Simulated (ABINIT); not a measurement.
Checking a run of ABINIT on HfMg₆Mo (Amm2, 8 atoms in the cell). The aim is a self-consistent single point with DFT, LDA (PW92), plane waves, PAW (JTH v2.0 LDA PAW).

Cell that was meant: a = 5.0861 Å, b = 6.3862 Å, c = 6.3862 Å, α = 54.65°, β = 90.00°, γ = 90.00°.

Part of the input:

```
nshiftk 1
shiftk 0.5 0.5 0.5
nstep 80
toldfe 0.1
prtwf 0
prtden 0
```

The program printed (abridged):

```
 Symmetries : space group Am m 2 (# 38); Bravais oC (1-face-center ortho.)

 -outvars: echo values of preprocessed input variables --------
   [... lines left out ...]

 Coarse grid specifications (used for wave-functions):

 getcut: wavevector=  0.0000  0.0000  0.0000  ngfft=  40  50  50
         ecut(hartree)=     20.000   => boxcut(ratio)=   2.05855

 Fine grid specifications (used for densities):

 getcut: wavevector=  0.0000  0.0000  0.0000  ngfft=  60  72  72
         ecut(hartree)=     40.000   => boxcut(ratio)=   2.09558

   1.58034442E+04                                ecore*ucvol(ha*bohr**3)

_setup2: Arith. and geom. avg. npw (full set) are    4874.519    4874.509
--- !BeginCycle
solver: {iscf: 17, nstep: 80, nline: 4, wfoptalg: 10, }
tolerances: {toldfe: 1.00E-01, }
...

     iter   Etot(hartree)      deltaE(h)  residm     nres2
 ETOT  1  -496.30858119437    -4.963E+02 2.302E+00 8.823E+00
 ETOT  2  -500.25449359616    -3.946E+00 5.286E-02 2.074E+01
 ETOT  3  -500.20921710471     4.528E-02 7.732E-03 9.558E+00
 ETOT  4  -500.19856955115     1.065E-02 3.079E-03 3.256E+00
 At SCF step    4, etot is converged :
  for the second time, diff in etot=  1.065E-02 < toldfe=  1.000E-01

 Cartesian components of stress tensor (hartree/bohr^3)
  sigma(1 1)= -6.99846915E-04  sigma(3 2)=  0.00000000E+00
  sigma(2 2)= -6.36420712E-04  sigma(3 1)=  0.00000000E+00
  sigma(3 3)= -8.21018974E-04  sigma(2 1)=  0.00000000E+00

 ----iterations are completed or convergence reached----

 reduced coordinates (array xred) for    8 atoms
       0.500000000000      0.673430000000      0.171970000000
       0.500000000000      0.171970000000      0.673430000000
       0.000000000000      0.844490000000      0.327270000000
       0.000000000000      0.327270000000      0.844490000000
       0.000000000000      0.313960000000      0.313960000000
   [... lines left out ...]
 Fermi (or HOMO) energy (hartree) =   0.15811   Average Vxc (hartree)=  -0.34593
   [... lines left out ...]
total_energy        : -5.00168839279249E+02
total_energy_eV     : -1.36102862804383E+04
...

-Cartesian components of stress tensor (GPa)         [Pressure=  2.1157E+01 GPa]
- sigma(1 1)= -2.05902037E+01  sigma(3 2)=  0.00000000E+00
- sigma(2 2)= -1.87241407E+01  sigma(3 1)=  0.00000000E+00
- sigma(3 3)= -2.41552081E+01  sigma(2 1)=  0.00000000E+00

 Calculation completed.
```

Q: Is anything amiss in this input, and did it matter?

A: The run is not sound. The fault is a convergence threshold that is too loose. A loop that stops early leaves an energy error of second order in the density error, but errors of first order in forces and stress. To fix it, tighten the threshold. The run converged in 4 iterations without an error; against the sound input the free energy drops by 20.8 meV/atom, the pressure goes from -5.53 to 21.16 GPa and the largest force goes from 0.191 to 1.316 eV/Å.

An input that runs soundly differs in these lines (not the only fix; some lines may just follow from the change or write a value another way):
```diff
-toldfe 0.1
+tolvrs 1.0e-11
```

With that input, the run converged in 15 iterations: free energy E − TS -13610.93 eV; Fermi level (on the code's own zero) 4.22 eV; pressure -5.53 GPa; largest force (vector length) 0.191 eV/Å (DFT, LDA (PW92), plane waves, PAW (JTH v2.0 LDA PAW)).

On the sound input: the starting cell comes from a database of computed structures (which also holds hypothetical and non-ambient phases and stackings), without a prior relaxation at this level. Its lattice was rescaled by a random factor within 2.5 % of one. Spin polarisation is off. With a pressure of about -6 GPa the cell is away from its equilibrium volume at this level. Without a gap this mesh is coarse (it stands for a supercell whose shortest vector is 15 Å).
